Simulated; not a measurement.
## Hg (R-3m, No. 166, 1 atoms in the cell): properties by level of theory

```tsv
level (code)	equilibrium lattice constant a (Å)	c axis length (Å)
PBE	4.183	5.863
PBE+SOC	4.224	5.437
PBEsol+SOC	3.547	6.397
PBE-D3(BJ)	3.626	6.629
r²SCAN+SOC	4.128	5.326
PBE0	3.662	6.823
```

Caveats: the relaxation could not lower the start's symmetry, so the cell can be a saddle point above a distorted one (PBE, PBE+SOC, PBEsol+SOC, PBE-D3(BJ), r²SCAN+SOC, PBE0). The program's density-functional and Hartree–Fock values are scalar-relativistic unless marked +SOC, with PAW data made under PBE.

All runs started from α-Hg. Under PBE, PBE+SOC and r²SCAN+SOC the cell relaxed far from that shape, to a much smaller c/a near that of a simple cubic lattice. These three rows thus describe another structure than the other three, and may not be the lowest state at their level.

Static lattice: no zero-point or thermal effects.

The program is an electronic-structure code.
